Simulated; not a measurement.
Start of a relaxation of In-slab on MoSSe (a run towards one local minimum of the spacing) (MoSSe trigonal-prismatic (1H); with Se of the lower layer towards In of the upper; layers strained to one cell):

```yaml
crystal:
  lattice:
    - [3.21714, 0.00000, 0.00000]
    - [-1.60857, 2.78612, 0.00000]
    - [0.00000, 0.00000, 32.29100]
  atoms:
    - { symbol: S, position: [0.66667, 0.33333, 0.27872] }
    - { symbol: Mo, position: [0.33333, 0.66667, 0.32610] }
    - { symbol: Se, position: [0.66667, 0.33333, 0.37936] }
    - { symbol: In, position: [0.33333, 0.66667, 0.46917] }
    - { symbol: In, position: [0.66667, 0.33333, 0.55321] }
    - { symbol: In, position: [0.00000, 0.00000, 0.63724] }
    - { symbol: In, position: [0.33333, 0.66667, 0.72127] }
```

All values below come from PBE (plane waves to 420 eV, PAW). Scalar-relativistic, without spin–orbit coupling; the runs are not spin-polarised. Its k-point mesh 15×15×1, Fermi–Dirac width 0.05 eV. A dipole correction is on.

Without a dispersion term the force test is met over a range of spacings. Held fixed: the whole cell; x and y of atoms 6, 7 are held; free forces relaxed under 0.012 eV/Å.

Q: What does it relax into, and how much energy is released?

A: The energy falls by 0.112 eV, and the end has space group P3m1, which the start had and the run cannot lower; the largest move of an atom within the cell is 0.863 Å (In7).

```yaml
crystal:
  lattice:
    - [3.21714, 0.00000, 0.00000]
    - [-1.60857, 2.78612, 0.00000]
    - [0.00000, 0.00000, 32.29100]
  atoms:
    - { symbol: S, position: [0.66667, 0.33333, 0.25695] }
    - { symbol: Mo, position: [0.33333, 0.66667, 0.30462] }
    - { symbol: Se, position: [0.66667, 0.33333, 0.35788] }
    - { symbol: In, position: [0.33333, 0.66667, 0.47489] }
    - { symbol: In, position: [0.66667, 0.33333, 0.56608] }
    - { symbol: In, position: [0.00000, 0.00000, 0.65665] }
    - { symbol: In, position: [0.33333, 0.66667, 0.74800] }
```
